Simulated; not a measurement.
# Ce with two functionals, isotropic strain −1.95 %

The reference is Ce in the fcc (Cu type) structure (space group Fm-3m, No. 225; a = 4.7508 Å; relaxed with 0.1 eV smearing).

(Cell as relaxed with PBE.)

Levels (PAW, earlier PAW set): PBE (420 eV, without spin-orbit coupling); PBEsol (420 eV, no spin-orbit coupling).

Each level relaxes its own structure.

```
base                      PBE    PBEsol
-------------------  --------  --------
volume per atom      26.81 Å³  24.17 Å³
lattice parameter a   4.751 Å   4.590 Å
band gap                 zero      zero
```

Modification: every lattice vector is shortened by 1.95 %; the atoms relax in the strained cell.

| quantity | PBE | PBEsol |
|---|---|---|
| energy relative to the base (free energy F) | +11 meV/atom | (withheld) |
| pressure | 2.4 GPa | (withheld) |
| band gap | zero | (withheld) |

Q: Predict the PBEsol column.

A: 
- energy relative to the base (free energy F), PBEsol: +13 meV/atom
- pressure, PBEsol: 3.2 GPa
- band gap, PBEsol: zero

PBE's energy relative to the base lies 2.3 meV/atom below PBEsol's; PBE's pressure lies 0.8 GPa below PBEsol's; the two agree on the band gap. Neither level is exact; PBEsol is the comparison here, not a measurement.

Open 4f shells without U are poorly described, and the f state was not checked. Whether these cells are dynamically stable was not tested. Seeded moments were not kept for the base. All final runs are without spin polarisation.
